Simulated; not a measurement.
Starting geometry of a relaxation of a model of amorphous Ge₁₂Sb₁₂Te₃₀, as a machine-learned potential (CHGNet) and a short ab initio anneal left it, thermal displacements included (the thermostat lags, so the frame can be far hotter than the set 300 K). It is a model cell: composition and starting density were chosen by hand, and all elements were melted together.

```
Ge2Sb2Te5
1.0
   11.92670     0.00000     0.00000
    0.00000    11.92670     0.00000
    0.00000     0.00000    11.92670
Ge Sb Te
12 12 30
Direct
  0.36733   0.64918   0.36056
  0.91425   0.75660   0.01265
  0.46366   0.34413   0.16009
  0.93422   0.08230   0.15423
  0.53761   0.52939   0.74487
  0.18569   0.70005   0.58913
  0.44783   0.22590   0.62384
  0.92328   0.37664   0.99517
  0.60085   0.76177   0.52200
  0.12392   0.39244   0.54770
  0.14423   0.21049   0.99241
  0.87787   0.51363   0.28029
  0.32131   0.07091   0.32798
  0.56733   0.60432   0.07120
  0.64084   0.25104   0.98369
  0.37925   0.81551   0.65725
  0.84828   0.63540   0.71985
  0.58332   0.99322   0.18033
  0.00852   0.02223   0.48217
  0.90133   0.77396   0.25380
  0.16425   0.23149   0.76763
  0.16883   0.96690   0.90526
  0.35128   0.54636   0.97065
  0.69323   0.16447   0.65664
  0.28743   0.49607   0.20719
  0.78512   0.31337   0.17578
  0.01278   0.58061   0.09246
  0.02497   0.78014   0.77454
  0.01937   0.55802   0.44944
  0.10849   0.45750   0.85991
  0.91916   0.37125   0.68597
  0.36171   0.53785   0.56632
  0.38007   0.32036   0.85798
  0.18820   0.82907   0.39837
  0.53476   0.04175   0.82779
  0.83140   0.99106   0.68402
  0.94352   0.14588   0.92200
  0.70283   0.89458   0.96961
  0.38198   0.08535   0.08857
  0.92964   0.26307   0.47087
  0.07685   0.88523   0.12623
  0.40220   0.78954   0.90649
  0.10467   0.17647   0.26885
  0.84860   0.75761   0.50716
  0.45428   0.78435   0.18596
  0.51279   0.99340   0.46489
  0.23120   0.00256   0.66080
  0.63072   0.73455   0.74888
  0.72542   0.47391   0.89016
  0.68576   0.61165   0.34575
  0.58341   0.40962   0.54638
  0.79995   0.99203   0.33444
  0.33925   0.29545   0.41061
  0.57859   0.24481   0.34220
```

Level of theory: PBE-D3(BJ), scalar-relativistic without spin-orbit coupling, PAW (unnamed code default set, large-core Te) (plane waves to 420 eV). Sampling: one k-point at (1/4, 1/4, 1/4); Fermi-Dirac width 0.05 eV; no spin polarisation. The cell may change its volume, not its shape.

Bonds are counted up to Ge-Ge 2.85 Å, Ge-Sb 3.12 Å, Ge-Te 3.04 Å, Sb-Sb 3.28 Å, Sb-Te 3.14 Å, Te-Te 3.31 Å.

Q: What does the relaxation do?

A: The energy falls by 158 meV/atom in 40 steps, and the largest force component goes from 1.00 to 0.025 eV/Å. Self-consistency was reached. The volume changes by -3.7 %, to 1633.6 Å³ (the energy change holds a step of up to some meV/atom where a fresh plane-wave basis is taken at the new cell). Stress components of up to 0.2 GPa stay. Mean coordination at one set of cut-offs (metal atoms count anions alone where O, N, F or Cl are present): Ge 3.42 to 3.58, Sb 3.00 to 3.33, Te 2.77 to 2.70.

Q: How do the atoms move (Å, apart from the cell's own change and a common shift)?

A: 
| atom | dx | dy | dz |
|---|---|---|---|
| Te27 | 0.14 | -0.98 | 1.23 |
| Ge2 | -1.26 | -0.29 | -0.58 |
| Te35 | -0.86 | 0.60 | -0.86 |
| Sb15 | -0.04 | -0.78 | -1.09 |
| Ge12 | -0.61 | -1.12 | 0.34 |
| Sb21 | 0.98 | 0.47 | 0.71 |
| Te33 | 0.78 | 0.82 | 0.62 |
| Te50 | -0.37 | -0.15 | -1.19 |
| Sb14 | 0.00 | 1.18 | -0.39 |
| Ge10 | -0.34 | -1.09 | 0.34 |
| Ge3 | 0.93 | 0.68 | 0.00 |
| Sb20 | 0.09 | -0.66 | -0.89 |
| Ge11 | 0.68 | -0.77 | 0.32 |
| Ge7 | -0.31 | 0.96 | 0.32 |
| Te39 | 0.35 | 0.90 | 0.26 |
| Te42 | -0.52 | 0.72 | -0.40 |
| Sb16 | -0.20 | 0.54 | -0.75 |
| Te47 | -0.38 | 0.56 | -0.60 |
| Sb19 | -0.28 | -0.73 | 0.41 |
| Te40 | -0.05 | -0.81 | -0.29 |
| Te38 | 0.00 | 0.84 | 0.12 |
| Te29 | 0.04 | -0.54 | 0.63 |
| Te28 | -0.48 | -0.52 | 0.42 |
| Te52 | 0.16 | -0.66 | -0.43 |
| Sb23 | -0.22 | 0.64 | 0.35 |
| Te26 | -0.21 | -0.68 | -0.23 |
| Te49 | 0.36 | 0.36 | 0.54 |
| Sb17 | -0.25 | -0.52 | -0.43 |
| Ge4 | -0.09 | -0.59 | -0.39 |
| Te31 | -0.08 | -0.45 | 0.54 |
| Ge8 | 0.46 | 0.52 | -0.05 |
| Te51 | 0.39 | 0.24 | 0.51 |
| Te32 | -0.17 | 0.22 | 0.60 |
| Te44 | -0.16 | -0.47 | -0.42 |
| Te45 | -0.49 | 0.39 | 0.04 |
| Ge6 | -0.46 | -0.29 | 0.28 |
| Te34 | 0.29 | -0.49 | 0.09 |
| Te36 | 0.28 | -0.13 | 0.48 |
| Te37 | 0.07 | 0.55 | 0.09 |
| Sb24 | 0.49 | 0.23 | -0.09 |
| Ge1 | 0.53 | -0.08 | 0.09 |
| Te48 | 0.00 | 0.48 | -0.22 |
| Te43 | -0.17 | 0.06 | -0.48 |
| Te30 | 0.28 | 0.41 | -0.13 |
| Te25 | 0.40 | -0.24 | 0.11 |
| Sb18 | 0.02 | 0.11 | 0.41 |
| Ge5 | 0.01 | 0.38 | 0.19 |
| Te46 | 0.39 | 0.02 | 0.07 |
| Te41 | 0.28 | -0.28 | -0.07 |
| Te54 | 0.27 | 0.28 | 0.00 |
| Sb13 | -0.33 | 0.20 | 0.04 |
| Sb22 | -0.31 | -0.17 | -0.16 |
| Ge9 | 0.04 | 0.02 | -0.28 |
| Te53 | -0.04 | 0.11 | 0.24 |
